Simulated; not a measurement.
```yaml
crystal:
  lattice:
    - [2.52547, 0.00000, 0.00000]
    - [0.00000, 3.57155, 0.00000]
    - [0.00000, 0.00000, 7.70051]
  atoms:
    - { symbol: C, position: [0.00000, 0.98711, 0.00071] }
    - { symbol: C, position: [0.50000, 0.23271, 0.00199] }
    - { symbol: C, position: [0.50000, 0.48711, 0.16284] }
    - { symbol: C, position: [0.00000, 0.73271, 0.16157] }
    - { symbol: B, position: [0.00000, 0.00166, 0.33064] }
    - { symbol: N, position: [0.50000, 0.25823, 0.33041] }
    - { symbol: B, position: [0.50000, 0.51026, 0.49781] }
    - { symbol: N, position: [0.00000, 0.76003, 0.49982] }
    - { symbol: B, position: [0.00000, 0.01026, 0.66574] }
    - { symbol: N, position: [0.50000, 0.26003, 0.66373] }
    - { symbol: B, position: [0.50000, 0.50166, 0.83291] }
    - { symbol: N, position: [0.00000, 0.75823, 0.83314] }
```

The numbers are results of PBE (plane waves to 420 eV, PAW), not measurements. No spin–orbit coupling; PBE gaps are too small against experiment. Its k-point mesh 9×7×3, Fermi–Dirac width 0.01 eV.

This cell holds two materials in layers. Name them, and give its gap.

A (110) superlattice of 2 layers of C and 4 of BN (both in the zinc blende type), in-plane lattice that of C; the cell holds C4B4N4.
```
Item                                                                                  Result
---------------------------------------------------------------------  ---------------------
strain of bulk BN held on this lattice, in plane and along the normal  -1.47 %, then +0.34 %
PBE gap of the superlattice over the mesh and listed points off it                   3.96 eV
```
